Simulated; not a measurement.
Worked example: relaxation of cell and atoms of I (P1, 4 atoms in the cell).

Level of theory: PBE-D3BJ (plane waves, PAW).

```
CELL_PARAMETERS angstrom
      2.39500    -3.63500     0.00000
      2.39500     3.63500     0.00000
      0.00000     0.00000     9.79000
ATOMIC_POSITIONS crystal
  I  0.84368 0.83762 0.87781
  I  0.65733 0.65732 0.38490
  I  0.34996 0.34965 0.60890
  I  0.14903 0.15540 0.12839
```

Reference input (self-consistent single point, DFT, PBE, plane waves, default PAW files): basis.ecutwfc = 30.9 Ry; kpoints.mp_grid.grid = 6 6 3; hamiltonian.xc = pbe; hamiltonian.pseudopotentials = {kind: paw} (the program's default PAW files); scf.occupations.method = fermi_dirac; scf.occupations.width = 0.0015 Ry. This run's input differs from it in these lines:

```diff
@@ -18,2 +18,3 @@
   xc: pbe
+  dispersion: d3bj
   pseudopotentials:
@@ -24,2 +25,4 @@
     width: 0.0015 Ry
+relax:
+  cell: {}
 output:
```

Output, abridged:

```
   [... SCF lines of the steps left out ...]
relax step   1: F+E_penalty+E_count = -30052.60974148 eV  Δ(F+E_penalty+E_count) = +0.000e0 eV  max|allowed force component| = 1.244e0 eV/Å  Δτ_max = 0.0000 Å  P = -0.318 GPa  Ω = 170.460 Å³  (8 SCF iters, dr2 threshold 1.00e-7 eV, accepted)
relax step   2: F+E_penalty+E_count = -30052.77204653 eV  Δ(F+E_penalty+E_count) = -1.623e-1 eV  max|allowed force component| = 2.965e-1 eV/Å  Δτ_max = 0.1372 Å  P = -0.470 GPa  Ω = 163.418 Å³  energy of the carried Pulay correction = +7.379e-4 eV  [...]
   [... lines left out ...]
relax step  16: F+E_penalty+E_count = -30052.86704174 eV  Δ(F+E_penalty+E_count) = -2.442e-6 eV  max|allowed force component| = 1.034e-3 eV/Å  Δτ_max = 0.0009 Å  P = -0.000 GPa  Ω = 163.207 Å³  energy of the carried Pulay correction = +7.605e-4 eV  [...]
relax step  17: F+E_penalty+E_count = -30052.86616899 eV  Δ(F+E_penalty+E_count) = +8.728e-4 eV  max|allowed force component| = 1.034e-3 eV/Å  Δτ_max = 0.0000 Å  P = +0.001 GPa  Ω = 163.207 Å³  stress off target by 4.58e-3 GPa  SCF on the basis [...]
basis re-selected at this cell: Δ(F+E_penalty+E_count) = +8.728e-4 eV, ΔP = +0.001 GPa vs the last step
Stability not checked: this state was not tested for a lower state beside it, because too few of the mixer's solves of this state at the end of the SCF gave a …
Free energy (F): -30052.866169 eV
Internal energy: -30052.866169 eV  (E = F + TS)
E sigma→0 (E₀):  -30052.866169 eV
Fermi energy:    5.843671 eV
--- Forces (eV/Å), atoms counted from 1 ---
  atom   1  I     -0.00050929    -0.00015692    -0.00063250
  atom   2  I     -0.00018729    -0.00008269     0.00046440
   [... lines left out ...]
  cell:  # Å, volume = 163.2071 Å³
   [... lines left out ...]
    - [-2.539718428048406e-5, 8.769182868663822e-5, 9.405312164334948]
  atoms:
    - { symbol: I, position: [0.7500240078172827, 0.7500481772981645, 0.8750108506238892] }
    - { symbol: I, position: [0.7499674967987309, 0.7499756008986467, 0.3749918825587183] }
    - { symbol: I, position: [0.3856667133875078, 0.385594365236912, 0.6250125101175349] }
    - { symbol: I, position: [0.11434278199647814, 0.11438085656627693, 0.12498475669985722] }
```

The run converged, but not on molecular iodine: the I₂ pairs of the starting structure are lost, and the atoms end in chains in which each has two equally near neighbours. Real solid iodine at ambient pressure consists of I₂ molecules, so the gap, cell and volume below belong to the chain structure that this level finds from this start.

Summary of the result:
- Free energy E − TS (on the zero of these files) = -30052.8662 eV
- Top of the valence band (on the code's own zero) = 5.28 eV
- Gap on the k-point mesh = 1.10 eV
- Pressure = 0.00 GPa
- Largest force (vector length) = 0.001 eV/Å
- Dispersion energy = -1.269 eV
- Final cell = a = b = 4.332 Å, c = 9.405 Å, α = β = 90.00°, γ = 112.38°
- Final volume per atom = 40.80 Å³
- Relaxation steps = 17

The starting cell has typed, rounded lattice constants, without a prior relaxation at this level. Its atoms were displaced at random from the sites of space group no. 64. Spin-orbit coupling is off. The program's pressure includes its estimate of the finite-basis (Pulay) stress.

Cost on one core of a shared machine: roughly 10 min.

Keys are those of the program.
